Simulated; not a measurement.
B interstitial in fcc Pt. Calculation: PBE, PAW (plane waves to 420 eV).

The input as run:

Input:
```yaml
crystal:
  lattice:
    - [7.94, 0.0, 0.0]
    - [0.0, 7.94, 0.0]
    - [0.0, 0.0, 7.94]
  atoms:
    - { symbol: Pt, position: [0.0000805658, 0.0000805658, -0.0004300322] }
    - { symbol: Pt, position: [-0.0173761742, 0.2673761742, 0.2326238258] }
    - { symbol: Pt, position: [0.2673761742, -0.0173761742, 0.2326238258] }
    - { symbol: Pt, position: [0.2499194342, 0.2499194342, -0.0004300322] }
    - { symbol: Pt, position: [-0.0173761742, -0.0173761742, 0.5173761742] }
    - { symbol: Pt, position: [0.0000805658, 0.2499194342, 0.7504300322] }
    - { symbol: Pt, position: [0.2499194342, 0.0000805658, 0.7504300322] }
    - { symbol: Pt, position: [0.2673761742, 0.2673761742, 0.5173761742] }
    - { symbol: Pt, position: [-0.0013570978, 0.5045933266, -0.0045933266] }
    - { symbol: Pt, position: [0.0000805658, 0.7495699678, 0.2500805658] }
    - { symbol: Pt, position: [0.2499194342, 0.5004300322, 0.2500805658] }
    - { symbol: Pt, position: [0.2513570978, 0.7454066734, -0.0045933266] }
    - { symbol: Pt, position: [0.0000805658, 0.5004300322, 0.4999194342] }
    - { symbol: Pt, position: [-0.0013570978, 0.7454066734, 0.7545933266] }
    - { symbol: Pt, position: [0.2513570978, 0.5045933266, 0.7545933266] }
    - { symbol: Pt, position: [0.2499194342, 0.7495699678, 0.4999194342] }
    - { symbol: Pt, position: [0.5045933266, -0.0013570978, -0.0045933266] }
    - { symbol: Pt, position: [0.5004300322, 0.2499194342, 0.2500805658] }
    - { symbol: Pt, position: [0.7495699678, 0.0000805658, 0.2500805658] }
    - { symbol: Pt, position: [0.7454066734, 0.2513570978, -0.0045933266] }
    - { symbol: Pt, position: [0.5004300322, 0.0000805658, 0.4999194342] }
    - { symbol: Pt, position: [0.5045933266, 0.2513570978, 0.7545933266] }
    - { symbol: Pt, position: [0.7454066734, -0.0013570978, 0.7545933266] }
    - { symbol: Pt, position: [0.7495699678, 0.2499194342, 0.4999194342] }
    - { symbol: Pt, position: [0.4994728055, 0.4994728055, 0.0005271945] }
    - { symbol: Pt, position: [0.5045933266, 0.7454066734, 0.2486429022] }
    - { symbol: Pt, position: [0.7454066734, 0.5045933266, 0.2486429022] }
    - { symbol: Pt, position: [0.7505271945, 0.7505271945, 0.0005271945] }
    - { symbol: Pt, position: [0.5045933266, 0.5045933266, 0.5013570978] }
    - { symbol: Pt, position: [0.4994728055, 0.7505271945, 0.7494728055] }
    - { symbol: Pt, position: [0.7505271945, 0.4994728055, 0.7494728055] }
    - { symbol: Pt, position: [0.7454066734, 0.7454066734, 0.5013570978] }
    - { symbol: B, position: [0.125, 0.125, 0.375] }
  host:
    repeats: [2, 2, 2]
    atoms:
      - { symbol: Pt, position: [0.0, 0.0, 0.0] }
      - { symbol: Pt, position: [0.0, 0.5, 0.5] }
      - { symbol: Pt, position: [0.5, 0.0, 0.5] }
      - { symbol: Pt, position: [0.5, 0.5, 0.0] }
basis:
  ecutwfc: 420
  ecutrho_ratio: 4
  xc_grid: 2
kpoints:
  mp_grid: { grid: [6, 6, 6], shift: [0.5, 0.5, 0.5] }
hamiltonian:
  xc: pbe
  dispersion: none
  pseudopotentials: { kind: paw }
scf:
  n_extra_bands: 68
  occupations: { method: fermi_dirac, width: 0.05 }
checkpoint:
  read: qp0m0.run
  write: qp0m0.mesh.run
  write_every: 1000
  write_wavefunctions: false
output:
  forces: true
  eigenvalues: true
  eigenstates:
    kpoints:
      - [0.0, 0.0, 0.0]
    e_range: [-1.0, 1.0]
    localisation: true
```

Log, shortened and rounded:

```
WARN dft: RAYON_NUM_THREADS=4 ignored (pool sized by the plan → 4); use --threads N
Pseudopotentials: kind: paw
Pseudopotential: Pt, paw, valence charge 18
Pseudopotential: B, paw, valence charge 3
Functional definition: PBE
Crystal: 33 atoms, lattice volume = 500.566 Å³
Basis set: ecut = 420 eV, 9795 PW (Γ), exchange–correlation on 108×108×108 points (8 copies of the dense FFT grid, shifted against one another)
Bands: 358, of which v1, the nominal top of the filled ones, is band 290 counted from 1 (289 counted from 0)
Symmetry: 24 space group operations
Space group: P-43m (ITA 215), of the structure as read, at distance tolerance 7.9e-5 Å
k-points: 10 of 216 (time reversal used)
Initial density: read from a saved state, or passed on in memory by an earlier SCF of this step, an earlier step, the calling program or the single point that …
Stability of the state it starts from, as read at its close in the unpolarized treatment …
Initial wavefunctions: pseudopotential atomic-orbital guess
Eigensolver: davidson
Functional: x = pbe(κ = 0.804, μ = 0.219515), c = pbe(β = 0.066725)
iter 1 solved again at ethr=2.12e-8 eV; its pass at ethr=3.10e-3 eV (dr2=1.23e-4 eV) is discarded
SCF iter   1: F=—  HF=-400891.811438 eV  |F-HF|=—  |Δ(HF+E_count)|=         —  Δρ=1.35e-6  dr2=1.11e-8  ethr=2.12e-8  ⟨swp⟩=3.9  Hψ=20846  notcnv=0
all-band conjugate gradients solve this SCF's bands
preconditioner: auto → Kerker (q_TF=auto, 2.795 Å⁻¹)
SCF iter   2: F=—  HF=-400891.813598 eV  |F-HF|=—  |Δ(HF+E_count)|=   2.16e-3  Δρ=6.30e-7  dr2=2.16e-9  ethr=1.91e-12  ⟨swp⟩=4.0  Hψ=14336  notcnv=0
iter 3 did not close the SCF: its close was put off for the readings that it lacked (scf_convergence_deferred on its scf_iter line)
SCF iter   3: F=-400891.813598 eV  HF=-400891.813598 eV  |F-HF|=9.31e-10  |Δ(HF+E_count)|=  1.75e-10  Δρ=4.21e-7  dr2=9.93e-10  ethr=1.00e-12  ⟨swp⟩=1.0  Hψ=3580  notcnv=0
iter 4 did not close the SCF: its close was put off for the readings that it lacked (scf_convergence_deferred on its scf_iter line)
SCF iter   4: F=-400891.813598 eV  HF=-400891.813598 eV  |F-HF|=1.16e-10  |Δ(HF+E_count)|=  3.49e-10  Δρ=2.17e-7  dr2=2.83e-10  ethr=1.00e-12  ⟨swp⟩=1.0  Hψ=3580  notcnv=0
iter 5 did not close the SCF: its close was put off for the readings that it lacked (scf_convergence_deferred on its scf_iter line)
SCF iter   5: F=-400891.813598 eV  HF=-400891.813598 eV  |F-HF|=1.16e-10  |Δ(HF+E_count)|=    0.00e0  Δρ=1.81e-7  dr2=2.00e-10  ethr=1.00e-12  ⟨swp⟩=1.0  Hψ=3580  notcnv=0
iter 6 did not close the SCF: its close was put off for the readings that it lacked (scf_convergence_deferred on its scf_iter line)
SCF iter   6: F=-400891.813598 eV  HF=-400891.813598 eV  |F-HF|=5.82e-11  |Δ(HF+E_count)|=  5.82e-11  Δρ=1.59e-7  dr2=1.54e-10  ethr=1.00e-12  ⟨swp⟩=1.0  Hψ=3580  notcnv=0
SCF iter   7: F=-400891.813598 eV  HF=-400891.813598 eV  |F-HF|=5.82e-11  |Δ(HF+E_count)|=    0.00e0  Δρ=1.54e-7  dr2=1.46e-10  ethr=1.00e-12  ⟨swp⟩=1.0  Hψ=7200  notcnv=0
SCF 1 converged in 7 iterations: F = -400891.813598 eV  dr2 = 1.46e-10
NSCF: frozen V_eff on 1 k-points
SCF converged after 7 iterations
Stability not checked: this state was not tested for a lower state beside it, because too few of the mixer's solves of this state at the end of the SCF gave a …
Free energy (F): -400891.813598 eV
Harris-Foulkes:  -400891.813598 eV  (|F-HF|=5.82e-11)
Internal energy: -400891.355912 eV  (E = F + TS)
E sigma→0 (E₀):  -400891.584755 eV
Entropy (-TS):   -0.457686 eV (-13.869 meV/atom)
Fermi energy:    22.515345 eV
--- Per-component energies (eV) ---
  E_band       = -4505.375791
  E_kinetic    = 20464.210630
  E_local      = -48357.021082  (includes V_loc(G=0)·N_el)
  E_nonlocal   = 6408.011794
  E_hartree    = 17974.580301
  E_xc         = -8414.025232
  E_vxc        = -9735.725906  (∫ρ·V_xc dr)
  E_paw        = -302607.117084  (= ΣΔE_a)
  E_vpaw       = -9234.020975  (= ΣTr[D̂ρ^β])
  E_aug_tail   = 0.006403  (compensation charges beyond the density's cutoff)
  E_ewald      = -86360.001642
  E_smearing   = -0.457686  (= −TS)
  E_closure    = -0.000000  (closes the sum)
  Σ components = -400891.813598   (vs F -400891.813598, Δ=0.00e0)
  [band-id]    e_kinetic+e_local+e_nonlocal+2·e_hartree+e_vxc+e_vpaw+e_augmentation_tail = -4505.378534   (vs E_band -4505.375791, Δ=-2.74e-3)
--- Forces (eV/Å), atoms counted from 1 ---
  atom   1  Pt     0.00524430     0.00524430     0.00395409
  atom   2  Pt     0.01369488    -0.01369488     0.01369488
  atom   3  Pt    -0.01369488     0.01369488     0.01369488
  atom   4  Pt    -0.00524430    -0.00524430     0.00395409
  atom   5  Pt     0.01369488     0.01369488    -0.01369488
  atom   6  Pt     0.00524430    -0.00524430    -0.00395409
  atom   7  Pt    -0.00524430     0.00524430    -0.00395409
  atom   8  Pt    -0.01369488    -0.01369488    -0.01369488
  atom   9  Pt     0.00499253    -0.00069620     0.00069620
  atom  10  Pt     0.00524430     0.00395409     0.00524430
  atom  11  Pt    -0.00524430    -0.00395409     0.00524430
  atom  12  Pt    -0.00499253     0.00069620     0.00069620
  atom  13  Pt     0.00524430    -0.00395409    -0.00524430
  atom  14  Pt     0.00499253     0.00069620    -0.00069620
  atom  15  Pt    -0.00499253    -0.00069620    -0.00069620
  atom  16  Pt    -0.00524430     0.00395409    -0.00524430
  atom  17  Pt    -0.00069620     0.00499253     0.00069620
  atom  18  Pt    -0.00395409    -0.00524430     0.00524430
  atom  19  Pt     0.00395409     0.00524430     0.00524430
  atom  20  Pt     0.00069620    -0.00499253     0.00069620
  atom  21  Pt    -0.00395409     0.00524430    -0.00524430
  atom  22  Pt    -0.00069620    -0.00499253    -0.00069620
  atom  23  Pt     0.00069620     0.00499253    -0.00069620
  atom  24  Pt     0.00395409    -0.00524430    -0.00524430
  atom  25  Pt     0.00291386     0.00291386    -0.00291386
  atom  26  Pt    -0.00069620     0.00069620     0.00499253
  atom  27  Pt     0.00069620    -0.00069620     0.00499253
  atom  28  Pt    -0.00291386    -0.00291386    -0.00291386
  atom  29  Pt    -0.00069620    -0.00069620    -0.00499253
  atom  30  Pt     0.00291386    -0.00291386     0.00291386
  atom  31  Pt    -0.00291386     0.00291386     0.00291386
  atom  32  Pt     0.00069620     0.00069620    -0.00499253
  atom  33  B     -0.00000000     0.00000000     0.00000000
  max |Σ_I F_I| component: 8.41e-17 eV/Å
--- Band table (eV; the first three rows and the last of 10) ---
  k-point 0: bands = [bands 279 to 300 of 358] ["22.4017", "22.4162", "22.4293", "22.4293", "22.4904", "22.4904", "22.5575", "22.5830", "22.5830", "22.7185", "22.7317", "22.7317", "22.8847", "22.8847", "22.8913", "22.9254", "22.9254", "22.9471", "22.9485", "23.0921", "23.0921", "23.5456"]
  k-point 1: bands = [bands 279 to 300 of 358] ["22.1456", "22.1629", "22.2522", "22.2555", "22.3210", "22.3536", "22.3811", "22.4564", "22.5369", "22.5420", "22.5845", "22.6747", "22.7152", "22.7594", "22.8587", "22.8809", "22.8836", "22.8962", "23.0344", "23.0381", "23.3216", "23.4193"]
  k-point 2: bands = [bands 279 to 300 of 358] ["22.0555", "22.0638", "22.1193", "22.1328", "22.1919", "22.2241", "22.2418", "22.2558", "22.2931", "22.3262", "22.4149", "22.4660", "22.4694", "22.4945", "22.5263", "22.6913", "22.8724", "22.8794", "22.8821", "22.9146", "22.9969", "23.0252"]
  k-point 9: bands = [bands 279 to 300 of 358] ["22.5340", "22.5340", "22.5366", "22.5654", "22.5659", "22.5659", "22.5767", "22.6021", "22.6021", "22.6126", "22.6126", "22.6362", "22.6362", "22.6552", "22.6701", "22.6913", "22.6913", "22.7104", "23.8433", "24.0666", "24.0666", "24.4007"]
```
